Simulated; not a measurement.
```
CELL_PARAMETERS angstrom
      6.41316     0.00000     0.00000
      0.00000     5.55249    -0.00008
      0.00000    -0.00008     5.21746
ATOMIC_POSITIONS crystal
  Ga 0.99817 0.33361 0.99949
  Ga 0.50183 0.33361 0.99949
  Ga 0.25000 0.83289 0.99955
  Al 0.75000 0.83321 0.99895
  Ga 0.25000 0.16737 0.49976
  Ga 0.75000 0.16407 0.49989
  Ga 0.50168 0.66762 0.49995
  Ga 0.99832 0.66762 0.49995
  N  0.99938 0.33356 0.37737
  N  0.50062 0.33356 0.37737
  N  0.25000 0.83286 0.37762
  N  0.75000 0.83314 0.36511
  N  0.25000 0.16837 0.87708
  N  0.75000 0.15724 0.87850
  N  0.50645 0.67064 0.87896
  N  0.99355 0.67064 0.87896
```

The mixing enthalpy is taken against the end members in the wurtzite type, relaxed in the same cell and mesh.

Level of theory: PBE (plane waves to 420 eV, PAW). No spin–orbit coupling; PBE gaps are too small against experiment. Its k-point mesh 3×4×4, Fermi–Dirac width 0.01 eV.

Task: Give the composition and order of this alloy cell, and its volume, bond lengths, mixing enthalpy and gap.

Result: A 16-atom cell of (Al,Ga)N started in the wurtzite structure, site fractions Al 0.125, Ga 0.875, short-range order -0.14 in the first shell of the mixed sites (0 is random, a negative value favours unlike neighbours), space group Pm at the end.
| Quantity | Result |
|---|---|
| volume per atom | 11.61 Å³ |
| Ga–N bonds | 1.969 Å on average, from 1.960 to 1.978 (28) |
| Al–N bonds | 1.909 Å on average, from 1.906 to 1.910 (4) |
| mixing enthalpy per site of the mixed sublattice | 4 meV |
| departure of the mean lattice parameter from Vegard's line | under 0.15 %, inside the noise of the relaxations |
| PBE gap over the mesh and listed points off it | 1.98 eV |
